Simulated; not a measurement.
Input:

```xyz
2
Lattice="0.0000 2.3262 2.1962 2.3262 0.0000 2.1962 2.3262 2.3262 0.0000" Properties=species:S:1:pos:R:3 pbc="T T T"
Zn     0.0000     0.0000     0.0000
O      3.4892     3.4892     3.2943
```

Calculation: r2SCAN with spin-orbit coupling, rigid bands (plane waves, PAW). Condition of this run: biaxial stress xx = yy = -2 GPa (compression positive) (the target of the relaxation). Geometry: cell and atoms relaxed with r2SCAN, then loaded as said.

Problem. Predict the hole conductivity mass (n e² τ/σ) at 300 K, by direction if it differs.

Solution. 1.52 (x), 1.52 (y), 0.81 (z) mₑ.

Problem. What conductivity effective mass do dilute electrons have at 300 K?

Solution. 0.199 (x), 0.199 (y), 0.184 (z) mₑ.

Problem. And the band gap?

Solution. 1.03 eV at this level; semilocal functionals usually fall short of the measured gap.

Rigid bands, one relaxation time for all states, no polarons.
